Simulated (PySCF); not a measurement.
## Several settings converged on zinc-blende BN (R3m with one atom moved off its site, 2 atoms in the cell)

```
CELL_PARAMETERS angstrom
      0.00000     1.79846     1.79846
      1.79846     0.00000     1.79846
      1.79846     1.79846     0.00000
ATOMIC_POSITIONS crystal
  B  0.00803 0.00803 0.00803
  N  0.25000 0.25000 0.25000
```

Base method: PBE, Gaussian basis gth-szv-molopt-sr, GTH pseudopotentials gth-pbe, FFT density fitting with multigrid (PySCF 2.14.0).

Base settings: cell.basis = gth-szv-molopt-sr; cell.pseudo = gth-pbe; cell.ke_cutoff = 150 Ha; make_kpts mesh = 4 4 4; mf.xc = pbe; smearing.sigma = 0.000734986 Ha; smearing.method = fermi; cell.precision = 1e-07; solver class = KRKS; density fitting = multigrid_numint.

**The setting basis**

Level: DFT PBE, Gaussian basis as in each row, GTH pseudopotentials gth-pbe, FFT density fitting with multigrid.

Moved along: cell.basis.

The second cell is the first with its lattice scaled by 0.98.

The mesh stays at the base's, so the ladder's end is converged at best in this setting alone.

The sets are ordered by size and need not be nested.

Only quantities that move along the ladder and can be compared are tabulated.

| basis (functions) | free energy less the last step's (meV/atom) | energy of the compressed cell less the first (meV/atom) |
|---|---|---|
| gth-szv (8) | 828.80 | 105.58 |
| gth-szv-molopt-sr (8) | 474.97 | 88.45 |
| gth-dzv (16) | 196.46 | 62.50 |
| gth-dzvp-molopt-sr (26) | -84.00 | 53.13 |
| gth-dzvp (26) | 0.00 | 58.88 |

Coarsest basis (functions) that holds the energy of the compressed cell less the first within 2 meV/atom: not settled: the last two steps still differ by 5.7 meV/atom, over half the tolerance, so the ladder does not show it.

Coarsest basis (functions) that holds the free energy within 5 meV/atom: not settled: the last two steps still differ by 84 meV/atom, over half the tolerance, so the ladder does not show it.

**The setting precision**

The mesh stays at the base's, so the ladder's end is converged at best in this setting alone.

Only quantities that move along the ladder and can be compared are tabulated.

| cell.precision | free energy less the last step's (meV/atom) |
|---|---|
| 0.001 | 54.94 |
| 0.0001 | 0.00 |
| 1e-05 | 0.00 |
| 1e-06 | 0.00 |
| 1e-07 | 0.00 |
| 1e-08 | 0.00 |
| 1e-10 | 0.00 |
| 1e-12 | 0.00 |

Coarsest cell.precision that holds the free energy within 0.5 meV/atom of the last step, with all finer ones: 0.0001; the step before is off by 55 meV/atom.

**The setting mesh by precision**

Moved along: cell.ke_cutoff.

Only quantities that move along the ladder and can be compared are tabulated.

| cell.precision | free energy less the last step's (meV/atom) |
|---|---|
| 0.001 | 9.62 |
| 0.0001 | -27.61 |
| 1e-05 | -8.93 |
| 1e-06 | -2.11 |
| 1e-07 | 0.42 |
| 1e-08 | 0.00 |

Coarsest cell.precision that holds the free energy within 1 meV/atom of the last step, with all finer ones: 1e-07; the step before is off by 2.1 meV/atom.

On the base run: the starting cell has typed, rounded lattice constants, without a prior relaxation at this level. Its lattice was rescaled by up to half a per cent. One atom was moved a little off its site on purpose. Values carry the incompleteness of an atom-centred basis. A gap is left out here, as mesh or smearing make it unsure.
